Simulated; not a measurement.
The (111) surface of Ti3AlC in its 1x1 cell (cut with top plane Al + 3 Ti, bottom plane C), outermost plane spacing 1.21 Å in the ideal cut

The numbers are results of PBE (plane waves to 420 eV, PAW), not measurements.

Model: 25-atom slab, C5Al5Ti15, 10.9 Å thick at the start, 8x8x1 mesh, Fermi-Dirac 0.1 eV, dipole correction, all atoms relaxed; start symmetry kept, larger cells not searched; no spin, no spin-orbit, no U.

```json
{
  "surface energy (mean of two unlike faces)": "2.52 J/m²",
  "surface energy before relaxation (mean of two unlike faces)": "2.63 J/m²",
  "work_function_of_the_top_face": "4.31 eV",
  "energy_released_by_relaxation": "0.45 eV",
  "cost": "roughly 8 core-minutes"
}
```
